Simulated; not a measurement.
Output of an unnamed-code run (abridged):

```
WARN dft: RAYON_NUM_THREADS=1 ignored (pool sized by the plan → 1); use --threads N
Pseudopotentials: kind: paw
Pseudopotential: Mn, paw, valence charge 15
Pseudopotential: Ge, paw, valence charge 14
Crystal: 4 atoms, lattice volume = 47.467 Å³
Basis set: ecut = 420 eV, 941 PW (Γ)
Bands: 43, of which v1, the nominal top of the filled ones, is band 30 counted from 1 (29 counted from 0)
Symmetry: 48 space group operations
Space group: Fm-3m (ITA 225), of the structure as read, at distance tolerance 3.6e-5 Å
Magnetic group: BNS 225.116 (UNI 1618), of the structure as read, at distance tolerance 3.6e-5 Å
k-points: 47 of 1000
PAW frozen core: Mn, regenerated for the run's functional, and the local potential with it
PAW frozen core: Ge, regenerated for the run's functional, and the local potential with it
Initial density: superposition of atomic densities (chi_scale 0.1, normalization cell)
Starting moments: Σ|m| = 12 μB on 3 of 4 sites
Initial wavefunctions: pseudopotential atomic-orbital guess
Eigensolver: davidson
Functional: x = slater, c = lda
SCF iter   1: F=—  HF=-15745.002607 eV  |F-HF|=—  |Δ(HF+E_count)|=         —  Δρ=3.41e-1 (↑3.41e-1 ↓2.25e-1)  dr2=5.97e0  dr2_m=3.43e1  M=2.468 μB ∫|m|=2.525 μB  β_m=0.30  ethr=3.10e-3  ⟨swp⟩=5.2  Hψ=13053  notcnv=0  defer=8
Mixer restart at iter 1: flushing history
all-band conjugate gradients solve this SCF's bands
preconditioner: auto → Kerker (q_TF=auto, 2.829 Å⁻¹)
spin=Collinear: Kerker preconditioning applied to the charge; magnetization (m = ρ↑ − ρ↓) channel mixes plain (no charge-response kernel on spin).
SCF iter   2: F=—  HF=-15739.358508 eV  |F-HF|=—  |Δ(HF+E_count)|=    5.64e0  Δρ=1.99e-1 (↑1.99e-1 ↓1.76e-1)  dr2=5.78e-1  dr2_m=1.52e1  M=2.759 μB ∫|m|=2.828 μB  β_m=0.56  ethr=3.10e-3  ⟨swp⟩=2.7  Hψ=7344  notcnv=0  defer=207
SCF iter   3: F=—  HF=-15740.053856 eV  |F-HF|=—  |Δ(HF+E_count)|=   6.95e-1  Δρ=7.43e-2 (↑7.43e-2 ↓5.84e-2)  dr2=1.56e-1  dr2_m=1.88e0  M=2.086 μB ∫|m|=2.244 μB  β_m=0.64  ethr=9.80e-4  ⟨swp⟩=3.4  Hψ=8183  notcnv=0  defer=207
SCF iter   4: F=—  HF=-15740.049855 eV  |F-HF|=—  |Δ(HF+E_count)|=         —  Δρ=4.89e-2 (↑3.55e-2 ↓4.89e-2)  dr2=2.10e-1  dr2_m=7.55e-1  M=1.292 μB ∫|m|=3.491 μB  β_m=0.64  ethr=2.65e-4  ⟨swp⟩=2.2  Hψ=7725  notcnv=0  defer=208
Mixer restart at iter 4: flushing history
SCF iter   5: F=—  HF=-15739.935763 eV  |F-HF|=—  |Δ(HF+E_count)|=   1.14e-1  Δρ=2.57e-2 (↑2.57e-2 ↓1.98e-2)  dr2=1.63e-2  dr2_m=2.21e-1  M=1.219 μB ∫|m|=3.728 μB  β_m=0.82  ethr=2.65e-4  ⟨swp⟩=2.2  Hψ=6461  notcnv=0  defer=208
SCF iter   6: F=—  HF=-15739.963921 eV  |F-HF|=—  |Δ(HF+E_count)|=   2.82e-2  Δρ=1.69e-2 (↑4.46e-3 ↓1.69e-2)  dr2=1.41e-1  dr2_m=2.11e-2  M=1.112 μB ∫|m|=4.053 μB  β_m=0.69  ethr=2.77e-5  ⟨swp⟩=2.7  Hψ=8538  notcnv=0  defer=210
SCF iter   7: F=—  HF=-15739.913912 eV  |F-HF|=—  |Δ(HF+E_count)|=   5.00e-2  Δρ=2.64e-3 (↑2.31e-3 ↓2.64e-3)  dr2=8.21e-3  dr2_m=4.99e-4  M=1.124 μB ∫|m|=4.083 μB  β_m=0.75  ethr=2.77e-5  ⟨swp⟩=2.1  Hψ=8190  notcnv=0  defer=210
SCF iter   8: F=—  HF=-15739.913290 eV  |F-HF|=—  |Δ(HF+E_count)|=   6.22e-4  Δρ=1.12e-3 (↑1.12e-3 ↓8.89e-4)  dr2=1.42e-3  dr2_m=1.05e-4  M=1.121 μB ∫|m|=4.074 μB  β_m=0.66  ethr=1.39e-5  ⟨swp⟩=2.0  Hψ=5776  notcnv=0  defer=209
SCF iter   9: F=—  HF=-15739.912879 eV  |F-HF|=—  |Δ(HF+E_count)|=   4.11e-4  Δρ=5.65e-4 (↑5.55e-4 ↓5.65e-4)  dr2=8.34e-5  dr2_m=9.54e-5  M=1.121 μB ∫|m|=4.086 μB  β_m=0.83  ethr=2.40e-6  ⟨swp⟩=2.0  Hψ=5784  notcnv=0  defer=209
SCF iter  10: F=—  HF=-15739.912900 eV  |F-HF|=—  |Δ(HF+E_count)|=   2.07e-5  Δρ=1.72e-4 (↑1.72e-4 ↓7.31e-5)  dr2=1.00e-5  dr2_m=2.83e-6  M=1.119 μB ∫|m|=4.089 μB  β_m=0.83  ethr=1.41e-7  ⟨swp⟩=2.5  Hψ=6183  notcnv=0  defer=209
SCF iter  11: F=—  HF=-15739.912902 eV  |F-HF|=—  |Δ(HF+E_count)|=   1.94e-6  Δρ=8.41e-5 (↑8.41e-5 ↓5.16e-5)  dr2=5.37e-6  dr2_m=1.55e-7  M=1.120 μB ∫|m|=4.087 μB  β_m=0.72  ethr=1.69e-8  ⟨swp⟩=2.0  Hψ=5094  notcnv=0  defer=209
SCF iter  12: F=—  HF=-15739.912900 eV  |F-HF|=—  |Δ(HF+E_count)|=   1.32e-6  Δρ=1.79e-5 (↑1.79e-5 ↓6.11e-6)  dr2=3.41e-7  dr2_m=2.59e-8  M=1.120 μB ∫|m|=4.086 μB  β_m=0.80  ethr=9.10e-9  ⟨swp⟩=2.0  Hψ=5693  notcnv=0  defer=209
SCF iter  13: F=—  HF=-15739.912900 eV  |F-HF|=—  |Δ(HF+E_count)|=   6.24e-8  Δρ=2.90e-6 (↑2.90e-6 ↓2.67e-6)  dr2=1.02e-8  dr2_m=7.29e-11  M=1.120 μB ∫|m|=4.086 μB  β_m=0.90  ethr=5.77e-10  ⟨swp⟩=1.6  Hψ=4175  notcnv=0  defer=209
SCF iter  14: F=—  HF=-15739.912900 eV  |F-HF|=—  |Δ(HF+E_count)|=   1.45e-8  Δρ=4.30e-6 (↑4.29e-6 ↓4.30e-6)  dr2=3.28e-8  dr2_m=1.56e-10  M=1.120 μB ∫|m|=4.086 μB  β_m=0.90  ethr=1.72e-11  ⟨swp⟩=2.2  Hψ=5386  notcnv=0  defer=209
SCF iter  15: F=-15739.912900 eV  HF=-15739.912900 eV  |F-HF|=7.20e-8  |Δ(HF+E_count)|=   5.52e-9  Δρ=6.73e-6 (↑6.73e-6 ↓5.62e-6)  dr2=7.48e-8  dr2_m=6.52e-10  M=1.120 μB ∫|m|=4.086 μB  ethr=1.72e-11  ⟨swp⟩=6.8  Hψ=15074  notcnv=0
SCF 1 converged in 15 iterations: F = -15739.912900 eV  dr2 = 7.48e-8
WARN: the starting moments were not kept: 2 of 3 ended reversed and 1 kept their direction, counting a site from 0.1 μB …
SCF converged after 15 iterations
Magnetization: 1.1199 μB (30.0600 up, 28.9400 down)
Absolute magnetization: 4.0828 μB (∫|ρ↑−ρ↓|, with the PAW one-centre terms)
Spin contamination: 1.1491 ħ² per cell (⟨S²⟩ above its minimum at these occupations)
Per-site moments (μB) at R_I (Å): [(-0.7011538199889978, 1.0266190328999856), (-0.7011538199889978, 1.0266190328999856), (2.425858618454632, 1.0266190328999856), (0.03316741949524003, 1.0266190328999856)]
Free energy (F): -15739.912900 eV
Harris-Foulkes:  -15739.912900 eV  (|F-HF|=7.20e-8)
Internal energy: -15739.795851 eV  (E = F + TS)
E sigma→0 (E₀):  -15739.854375 eV
Entropy (-TS):   -0.117050 eV (-29.262 meV/atom)
Fermi energy:    18.147563 eV
--- Per-component energies (eV) ---
  E_band       = -571.723180
  E_kinetic    = 1041.122507
  E_local      = -6782.298454  (includes V_loc(G=0)·N_el)
  E_nonlocal   = 1157.015166
  E_hartree    = 2868.061091
  E_xc         = -419.835620
  E_vxc        = -508.837181  (∫ρ·V_xc dr)
  E_paw        = -5668.930332  (= ΣΔE_a)
  E_vpaw       = -1214.846088  (= ΣTr[D̂ρ^β])
  E_aug_tail   = 0.000228  (compensation charges beyond the density's cutoff)
  E_ewald      = -7937.990622
  E_core_change = 3.060185  (= ΣΔE_core)
  E_smearing   = -0.117050  (= −TS)
  E_closure    = -0.000000  (closes the sum)
  Σ components = -15739.912900   (vs F -15739.912900, Δ=0.00e0)
--- Forces (eV/Å), atoms counted from 1 ---
  atom   1  Mn     0.00000000     0.00000000     0.00000000
   [... zero for the other atoms too ...]
  max |Σ_I F_I| component: 3.47e-18 eV/Å
--- Stress (GPa, compression-positive) ---
      -16.015122       0.000000      -0.000000
       -0.000000     -16.015122       0.000000
        0.000000      -0.000000     -16.015122
  P = ⅓ Tr σ = -16.0151 GPa (-160.151 kbar)
  The stress holds the Pulay correction. Without it, at fixed plane waves, as pw.x and ABINIT print it: P = -16.0830 GPa
--- Band table (eV; the first three rows and the last of 94) ---
  k-point 0 ↑: bands = ["-61.5650", "-59.7202", "-59.6964", "-30.6886", "-30.6886", "-30.6886", "-28.9206", "-28.9206", "-28.9206", "-28.8258", "-28.8258", "-28.8258", "-6.2675", "-6.2675", "-6.2675", "-6.2468", "-6.2468", "6.4055", "14.4348", [...]
  k-point 1 ↑: bands = ["-61.5648", "-59.7197", "-59.6971", "-30.6892", "-30.6892", "-30.6887", "-28.9181", "-28.9181", "-28.9167", "-28.8303", "-28.8278", "-28.8278", "-6.2679", "-6.2674", "-6.2674", "-6.2465", "-6.2465", "6.5315", "14.1594", [...]
  k-point 2 ↑: bands = ["-61.5643", "-59.7184", "-59.6990", "-30.6906", "-30.6906", "-30.6888", "-28.9109", "-28.9109", "-28.9064", "-28.8421", "-28.8337", "-28.8337", "-6.2688", "-6.2671", "-6.2671", "-6.2457", "-6.2457", "6.8937", "13.5938", [...]
  k-point 46 ↓: bands = ["-60.4447", "-60.4420", "-58.9542", "-29.6761", "-29.6471", "-29.6269", "-29.5880", "-29.5405", "-29.5376", "-28.1375", "-28.1276", "-28.1174", "-6.2642", "-6.2609", "-6.2572", "-6.2341", "-6.2296", "8.7615", "12.6505", [...]
```

The structure:

```
CELL_PARAMETERS angstrom
      0.00000     2.87379     2.87379
      2.87379     0.00000     2.87379
      2.87379     2.87379     0.00000
ATOMIC_POSITIONS crystal
  Mn 0.25000 0.25000 0.25000
  Mn 0.75000 0.75000 0.75000
  Mn 0.50000 0.50000 0.50000
  Ge 0.00000 0.00000 0.00000
```
Moments meant for the start (each program seeds them in its own way; μB, in the order of the atoms Mn Mn Mn Ge): 4.0 4.0 4.0 0.0.

### Question
Reconstruct the input of this run.

### Answer
Other spellings and defaults could give the same log, and not every line can be read from it. The input that was run (DFT, LDA (PW92), plane waves, default PAW files made with PBE):

Unnamed-code input:
```yaml
# Mn3Ge
crystal:
  lattice:
    - [0.000000, 2.873788, 2.873788]
    - [2.873788, 0.000000, 2.873788]
    - [2.873788, 2.873788, 0.000000]
  atoms:
    - { symbol: Mn, position: [0.250000, 0.250000, 0.250000], spin: 4.0 }
    - { symbol: Mn, position: [0.750000, 0.750000, 0.750000], spin: 4.0 }
    - { symbol: Mn, position: [0.500000, 0.500000, 0.500000], spin: 4.0 }
    - { symbol: Ge, position: [0.000000, 0.000000, 0.000000] }
basis:
  ecutwfc: 420.0
kpoints:
  mp_grid:
    grid: [10, 10, 10]
hamiltonian:
  xc: lda
  pseudopotentials:
    kind: paw
magnetization:
  spin_polarized: true
scf:
  occupations:
    method: fermi_dirac
    width: 0.1
output:
  forces: true
  eigenvalues: true
  stress: true
```

The starting cell comes from a database of computed structures (which also holds hypothetical and non-ambient phases and stackings), without a prior relaxation at this level. Its lattice was rescaled by up to half a per cent. The magnetic order is the one reached from the typed start; others were not searched systematically. The program warned that a starting moment was not kept. With a pressure of about -16 GPa the cell is away from its equilibrium volume at this level. The unnamed code's pressure includes its estimate of the finite-basis (Pulay) stress.

The unnamed code is a first-principles code.
